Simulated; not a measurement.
**Input and output of a self-consistent single point for TlBr (P4mm, 2 atoms in the cell) (unnamed code)**

Computed with PBEsol, default PAW files made with PBE (plane waves; the unnamed code).

Input as run:

Unnamed-code input:
```yaml
# TlBr
crystal:
  lattice:
    - [4.001970, 0.000000, 0.000000]
    - [0.000000, 4.001970, 0.000000]
    - [0.000000, 0.000000, 4.001970]
  atoms:
    - { symbol: Tl, position: [0.000000, 0.000000, 0.012494] }
    - { symbol: Br, position: [0.500000, 0.500000, 0.500000] }
basis:
  ecutwfc: 420.0
kpoints:
  mp_grid: { grid: [6, 6, 6] }
hamiltonian:
  xc: pbesol
  pseudopotentials: { kind: paw }
scf:
  occupations: { method: fermi_dirac, width: 0.01 }
output:
  forces: true
  eigenvalues: true
  stress: true
```

The program printed (abridged):

```
WARN dft: RAYON_NUM_THREADS=1 ignored (pool sized by the plan → 1); use --threads N
Pseudopotentials: kind: paw
Pseudopotential: Tl, paw, valence charge 13
Pseudopotential: Br, paw, valence charge 7
Crystal: 2 atoms, lattice volume = 64.095 Å³
Basis set: ecut = 420 eV, 1237 PW (Γ), exchange–correlation on 54×54×54 points (8 copies of the dense FFT grid, shifted against one another)
Bands: 14, of which v1, the nominal top of the filled ones, is band 10 counted from 1 (9 counted from 0)
Symmetry: 8 space group operations
Space group: P4mm (ITA 99), of the structure as read, at distance tolerance 4.0e-5 Å
k-points: 40 of 216 (time reversal used)
PAW frozen core: Tl, regenerated for the run's functional, and the local potential with it
PAW frozen core: Br, regenerated for the run's functional, and the local potential with it
Initial density: superposition of atomic densities (neutral atoms: chi_scale 0, normalization atom), corrected by the library's trained network
Initial wavefunctions: pseudopotential atomic-orbital guess
Eigensolver: davidson
Functional: x = pbesol(κ = 0.804, μ = 0.12345679012345678), c = pbesol(β = 0.046)
SCF iter   1: F=—  HF=-14033.679849 eV  |F-HF|=—  |Δ(HF+E_count)|=         —  Δρ=2.23e-3  dr2=5.22e-3  ethr=1.77e-3  ⟨swp⟩=6.9  Hψ=3270  notcnv=0
all-band conjugate gradients solve this SCF's bands
preconditioner: auto → Resta (q_TF=auto, 2.247 Å⁻¹)
SCF iter   2: F=—  HF=-14033.677017 eV  |F-HF|=—  |Δ(HF+E_count)|=   2.83e-3  Δρ=1.46e-3  dr2=2.77e-3  ethr=2.61e-5  ⟨swp⟩=2.2  Hψ=1444  notcnv=0
SCF iter   3: F=—  HF=-14033.676873 eV  |F-HF|=—  |Δ(HF+E_count)|=   1.44e-4  Δρ=1.10e-3  dr2=1.39e-3  ethr=1.39e-5  ⟨swp⟩=3.0  Hψ=1184  notcnv=0
SCF iter   4: F=—  HF=-14033.676437 eV  |F-HF|=—  |Δ(HF+E_count)|=   4.37e-4  Δρ=3.17e-4  dr2=8.79e-5  ethr=6.96e-6  ⟨swp⟩=2.1  Hψ=861  notcnv=0
SCF iter   5: F=—  HF=-14033.676416 eV  |F-HF|=—  |Δ(HF+E_count)|=   2.09e-5  Δρ=5.85e-5  dr2=4.66e-6  ethr=4.39e-7  ⟨swp⟩=2.0  Hψ=960  notcnv=0
SCF iter   6: F=—  HF=-14033.676415 eV  |F-HF|=—  |Δ(HF+E_count)|=   3.07e-7  Δρ=1.35e-5  dr2=2.54e-7  ethr=2.33e-8  ⟨swp⟩=2.0  Hψ=701  notcnv=0
SCF iter   7: F=-14033.676415 eV  HF=-14033.676415 eV  |F-HF|=3.46e-11  |Δ(HF+E_count)|=   2.21e-8  Δρ=1.22e-6  dr2=1.39e-9  ethr=5.00e-10  ⟨swp⟩=5.6  Hψ=2408  notcnv=0
SCF 1 converged in 7 iterations: F = -14033.676415 eV  dr2 = 1.39e-9
SCF converged after 7 iterations
Free energy (F): -14033.676415 eV
Harris-Foulkes:  -14033.676415 eV  (|F-HF|=3.46e-11)
Internal energy: -14033.676415 eV  (E = F + TS)
E sigma→0 (E₀):  -14033.676415 eV
Fermi energy:    5.683214 eV
--- Per-component energies (eV) ---
  E_band       = -47.527440
  E_kinetic    = 463.832638
  E_local      = -1234.431448  (includes V_loc(G=0)·N_el)
  E_nonlocal   = 390.323809
  E_hartree    = 429.992560
  E_xc         = -490.096902
  E_vxc        = -245.421991  (∫ρ·V_xc dr)
  E_paw        = -12218.176127  (= ΣΔE_a)
  E_vpaw       = -281.815768  (= ΣTr[D̂ρ^β])
  E_aug_tail   = 0.000033  (compensation charges beyond the density's cutoff)
  E_ewald      = -1375.251513
  E_core_change = 0.130535  (= ΣΔE_core)
  E_smearing   = -0.000000  (= −TS)
  E_closure    = 0.000000  (closes the sum)
  Σ components = -14033.676415   (vs F -14033.676415, Δ=0.00e0)
--- Forces (eV/Å), atoms counted from 1 ---
  atom   1  Tl     0.00000000     0.00000000    -0.00086074
  atom   2  Br    -0.00000000     0.00000000     0.00087773
  max |Σ_I F_I| component: 1.70e-5 eV/Å
--- Stress (GPa, compression-positive) ---
       -1.486609       0.000000      -0.000000
        0.000000      -1.486609       0.000000
       -0.000000       0.000000      -1.479770
  P = ⅓ Tr σ = -1.4843 GPa (-14.843 kbar)
  The stress holds the Pulay correction. Without it, at fixed plane waves, as pw.x and ABINIT print it: P = -1.5085 GPa
--- Band table (eV; the first three rows and the last of 40) ---
  k-point 0: bands = ["-8.8692", "-5.2381", "-5.2377", "-5.0678", "-5.0678", "-5.0675", "0.1324", "3.5477", "3.5477", "3.5516", "11.5985", "11.7056", "11.9129", "11.9129"]
  k-point 1: bands = ["-8.8152", "-5.2352", "-5.2060", "-5.0825", "-5.0825", "-5.0662", "-0.0777", "3.6608", "3.6608", "3.6899", "9.8888", "11.5551", "11.5551", "11.8790"]
  k-point 2: bands = ["-8.7019", "-5.2302", "-5.1440", "-5.1115", "-5.1115", "-5.0636", "-0.4910", "3.9061", "3.9061", "4.2107", "7.7500", "10.8476", "10.8476", "12.3491"]
  k-point 39: bands = ["-8.3528", "-5.1977", "-5.1977", "-5.1969", "-5.0135", "-5.0132", "2.0199", "2.9290", "2.9290", "2.9331", "6.8952", "6.9000", "6.9000", "17.3394"]
```

The run converged in 7 iterations.

The starting cell has typed, rounded lattice constants, without a prior relaxation at this level. Its lattice was rescaled by up to half a per cent. One atom was moved a little off its site on purpose. Spin-orbit coupling is off. The unnamed code's pressure includes its estimate of the finite-basis (Pulay) stress.
